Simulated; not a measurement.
# KCl, point defects

Consider a 16-atom supercell of KCl in the rock salt structure (space group Fm-3m, No. 225) at its relaxed geometry.

```
KCl
1.0
    0.00000     6.38117     6.38117
    6.38117     0.00000     6.38117
    6.38117     6.38117     0.00000
Cl K
8 8
Direct
  0.00000   0.00000   0.00000
  0.00000   0.00000   0.50000
  0.00000   0.50000   0.00000
  0.00000   0.50000   0.50000
  0.50000   0.00000   0.00000
  0.50000   0.00000   0.50000
  0.50000   0.50000   0.00000
  0.50000   0.50000   0.50000
  0.25000   0.25000   0.25000
  0.25000   0.25000   0.75000
  0.25000   0.75000   0.25000
  0.25000   0.75000   0.75000
  0.75000   0.25000   0.25000
  0.75000   0.25000   0.75000
  0.75000   0.75000   0.25000
  0.75000   0.75000   0.75000
```

One neutral defect a cell, atoms relaxed at fixed cell.

Calculations: Kohn–Sham DFT with the PBE functional, run with PAW and 420 eV plane waves, without spin-orbit coupling.

```json
[
 {"variant": "perfect supercell", "largest displacement of a host atom from its site in the perfect cell": "–", "pressure": "0.0 GPa"},
 {"variant": "K interstitial (started 2.26 Å from the nearest host atom)", "largest displacement of a host atom from its site in the perfect cell": "0.39 Å", "pressure": "2.6 GPa"},
 {"variant": "Sc on a K site, symmetric start", "largest displacement of a host atom from its site in the perfect cell": "0.56 Å", "pressure": "0.2 GPa"},
 {"variant": "Na on a K site", "largest displacement of a host atom from its site in the perfect cell": "0.11 Å", "pressure": "-0.5 GPa"},
 {"variant": "Li interstitial (started 2.26 Å from the nearest host atom)", "largest displacement of a host atom from its site in the perfect cell": "?", "pressure": "?"},
 {"variant": "K vacancy, symmetric start", "largest displacement of a host atom from its site in the perfect cell": "0.12 Å", "pressure": "0.1 GPa"}
]
```

Problem. Some entries are withheld; estimate them.

Solution. 
- Li interstitial (started 2.26 Å from the nearest host atom), largest displacement of a host atom from its site in the perfect cell: 0.43 Å
- Li interstitial (started 2.26 Å from the nearest host atom), pressure: 1.4 GPa

Other magnetic orders, which the real material may have, were not ruled out. In so small a cell the defect repeats every few ångströms: this is an ordered compound, not a dilute defect. A case with no gap was solved on a k-mesh chosen for an insulator, which is coarse for it. Defects with a symmetric start kept the site's symmetry and may sit on a saddle; the others started slightly shaken. Seeded moments were not kept for K interstitial (started 2.26 Å from the nearest host atom), Na on a K site and Li interstitial (started 2.26 Å from the nearest host atom).
